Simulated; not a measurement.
Surface: C(111) 1x1 surface, 12 top atoms, 3 bilayers, bottom bilayer H-capped and fixed, every top atom capped by H; cell 7.5 x 8.7 Å; about 5 Å thick over the host's atoms, 36 atoms held. Computed with PBE-D3(BJ) (plane waves to 420 eV, PAW). k mesh 2 x 1 x 1. The slab states were run without spin polarisation. Slab thickness, cell and mesh are as stated and are not converged limits. Energies are static: no zero-point or thermal part. Each state was relaxed from one prepared geometry.

One HCl a cell is brought to C(111):H. Relaxed result near the molecule:

```
atom     x (Å)  y (Å)   z (Å)
------  ------  -----  ------
H(15)    1.258  2.174   7.819
C(16)   -0.001  4.353   6.702
H(30)   -0.014  4.345   7.815
H(31)    1.260  6.540   7.818
H(62)    2.523  4.351   7.818
H(95)   -1.258  6.532   7.819
Cl(p0)   1.205  5.046  10.595
H(p1)    0.707  4.776   9.428
```

What is the adsorption energy against the free HCl and the slab before, and how much of it is dispersion?

-0.16 eV (negative: bound); the D3 term gives -0.15 eV of it. Its closest contacts to the rest of the cell: H(p1)...H(30) 1.82 Å, H(p1)...H(31) 2.45 Å, H(p1)...H(62) 2.46 Å.
